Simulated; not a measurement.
Consider Ta in the bcc (W type) structure (space group Im-3m, No. 229; a = 3.320 Å; relaxed with 0.1 eV smearing). Axes: x, y, z lie along the cube axes.

Structures relaxed with PBE (plane waves to 420 eV, PAW, no spin-orbit coupling).

Base:

Simulated powder pattern, Co Kα, λ = 1.79026 Å (kinematic, ideal powder, no thermal factors, no anomalous dispersion; the 10 strongest lines at most, above 2 %, up to 2θ = 90°):

```tsv
2θ (°)	I/Imax (%)	hkl
44.82	100	(110)
65.25	17	(200)
82.65	38	(211)
```

The change: uniaxial strain ε_yy = +2.69 %, all other strain components held at zero, atoms relaxed at fixed cell.

After the change:

Simulated powder pattern, Co Kα, λ = 1.79026 Å (kinematic, ideal powder, no thermal factors, no anomalous dispersion; the 10 strongest lines at most, above 2 %, up to 2θ = 90°):

```json
[
 {"2θ (°)": "44.21", "d (Å)": "2.379", "I/Imax (%)": "100", "hkl": "(110)"},
 {"2θ (°)": "44.82", "d (Å)": "2.348", "I/Imax (%)": "48", "hkl": "(101)"},
 {"2θ (°)": "63.34", "d (Å)": "1.705", "I/Imax (%)": "9.1", "hkl": "(020)"},
 {"2θ (°)": "65.25", "d (Å)": "1.660", "I/Imax (%)": "17", "hkl": "(200)"},
 {"2θ (°)": "80.91", "d (Å)": "1.380", "I/Imax (%)": "19", "hkl": "(121)"},
 {"2θ (°)": "82.22", "d (Å)": "1.361", "I/Imax (%)": "37", "hkl": "(211)"}
]
```

The indices refer to the base's conventional cell; one index is shown for lines that coincide. The space group is now I4/mmm (No. 139).

No phonon test of stability was made. All final runs are without spin polarisation.

The program is a first-principles code.
